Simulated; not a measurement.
**What Te on a Fe site, symmetric start does to FePt**

The reference is a 16-atom supercell of FePt (space group P4/mmm, No. 123; a = 2.734 Å, c = 3.721 Å; ferromagnetic) at its relaxed geometry.

Now apply this change: a neutral Te on a Fe site, symmetric start, atoms relaxed at fixed cell.

Computed with r2SCAN, spin-orbit coupling left out. k-mesh 6×6×6 (Γ-centred); smearing 0.05 eV (Fermi–Dirac).

```csv
quantity,base,changed,shift
pressure,0.0 GPa,9.5 GPa,+9.5 GPa
energy gained by relaxation,–,0.43 eV,–
largest displacement of a host atom from its site in the perfect cell,–,0.11 Å,–
mean distance from the defect site to its nearest host atoms,2.68 Å,2.73 Å,+0.05 Å
```

Final structure:

```
Fe7Pt8Te
1.0
    5.46772     0.00000    -3.72096
    0.00000     5.46772    -3.72096
    0.00000     5.46772     3.72096
Te Fe Pt
1 7 8
Direct
  0.25000   0.75000   0.50000
  0.25000   0.00964   0.75964
  0.25000   0.25000   0.00000
  0.25000   0.49036   0.24036
  0.75000   0.25000   0.50000
  0.75000   0.75000   0.00000
  0.76929   0.49036   0.75964
  0.73071   0.00964   0.24036
  0.99558   0.00448   0.99111
  0.99558   0.25889   0.24552
  0.99558   0.49552   0.50006
  0.99558   0.74994   0.75448
  0.50442   0.49552   0.00889
  0.50442   0.00448   0.49994
  0.50442   0.75006   0.24552
  0.50442   0.24111   0.75448
```

Other magnetic orders, which the real material may have, were not ruled out. In so small a cell the defect repeats every few ångströms: this is an ordered compound, not a dilute defect. The defect started on the symmetric site and kept its symmetry, so it may sit on a saddle. The defect cell is spin-polarised and ends with 24.5 μB, a fractional moment that hangs on the mesh and smearing.
